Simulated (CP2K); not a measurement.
## One base run on BaZnF4 (Cmc2_1, 12 atoms in the cell) and variants with one or two settings moved

```yaml
crystal:
  lattice:
    - [7.38429, 0.00000, 0.00000]
    - [-6.24908, 3.93405, 0.00000]
    - [0.00000, 0.00000, 5.69604]
  atoms:
    - { symbol: Ba, position: [0.14765, 0.85235, 0.46262] }
    - { symbol: Ba, position: [0.85235, 0.14765, 0.96262] }
    - { symbol: Zn, position: [0.58683, 0.41317, 0.00000] }
    - { symbol: Zn, position: [0.41317, 0.58683, 0.50000] }
    - { symbol: F, position: [0.69830, 0.30170, 0.20030] }
    - { symbol: F, position: [0.30170, 0.69830, 0.70030] }
    - { symbol: F, position: [0.66740, 0.33260, 0.72950] }
    - { symbol: F, position: [0.33260, 0.66740, 0.22950] }
    - { symbol: F, position: [0.52850, 0.47150, 0.32410] }
    - { symbol: F, position: [0.47150, 0.52850, 0.82410] }
    - { symbol: F, position: [0.07730, 0.92270, 0.01180] }
    - { symbol: F, position: [0.92270, 0.07730, 0.51180] }
```

Base run A: LDA (Pade form), GPW, DZVP-MOLOPT-SR-GTH basis, GTH-PADE potentials (GTH_POTENTIALS) (CP2K 2026.2), self-consistent single point.

Its settings: CUTOFF = 600 Ry; REL_CUTOFF = 60 Ry; SMEAR/METHOD = METHFESSEL_PAXTON; SIGMA = 0.1 eV; KPOINTS/SCHEME = MONKHORST-PACK 3 3 2; GAMMA_CENTERED = T; XC_FUNCTIONAL = PADE; Ba/BASIS_SET = DZVP-MOLOPT-SR-GTH-q10; Ba/POTENTIAL = GTH-PADE-q10; Zn/BASIS_SET = DZVP-MOLOPT-SR-GTH-q12; Zn/POTENTIAL = GTH-PADE-q12; F/BASIS_SET = DZVP-MOLOPT-SR-GTH-q7; F/POTENTIAL = GTH-PADE-q7; METHOD = GPW; EPS_DEFAULT = 1e-11; NGRIDS = 5; SCF_GUESS = ATOMIC; EPS_SCF = 1e-06; MAX_SCF = 100; ADDED_MOS = 17.

The starting cell comes from a database of published, mostly measured structures (it also holds non-ambient and calculated ones), without a prior relaxation at this level. Its lattice was rescaled by a random factor within 2.5 % of one. Values carry the incompleteness of an atom-centred basis. In the base run, with a pressure of about 4 GPa the cell is away from its equilibrium volume at this level.

ΔF is the free energy per atom less that of run A. 

Runs:
- B: lattice scaled by 1.03; CUTOFF: 600 Ry → 360 Ry
- C: GAMMA_CENTERED: T → default
- D: FULL_GRID: default → T
- E: MIXING/BETA: 1 1/bohr → 0.5 1/bohr
- F: MIXING/ALPHA: 0.3 → 0.1
- G: KPOINTS/SYMMETRY: default → T; SYMMETRY_BACKEND: default → SPGLIB

| run | ΔF (meV/atom) | pressure (GPa) | largest force (eV/Å) | gap on the mesh (eV) | k-points |
|---|---|---|---|---|---|
| A | 0.00 | 4.24 | 0.401 | 4.663 | 10 |
| B | 2.8 | -4.23 | 0.191 | 4.398 | 10 |
| C | -0.30 | 4.24 | 0.402 | 5.348 | 9 |
| D | 0.00 | 4.24 | 0.401 | 4.663 | 18 |
| E | 0.00 | 4.24 | 0.401 | 4.663 | 10 |
| F | 0.00 | 4.24 | 0.401 | 4.663 | 10 |
| G | 0.00 | 4.24 | 0.401 | 4.663 | 8 |

Run F against A: The free energy is nearly the same (within 1 meV/atom), the pressure stays at 4.24 GPa, the largest force stays at 0.401 eV/Å and the gap on the mesh stays at 4.663 eV.

Run E against A: The free energy stays essentially unchanged (within 1 meV/atom), the pressure stays at 4.24 GPa, the largest force stays at 0.401 eV/Å and the gap on the mesh stays at 4.663 eV.
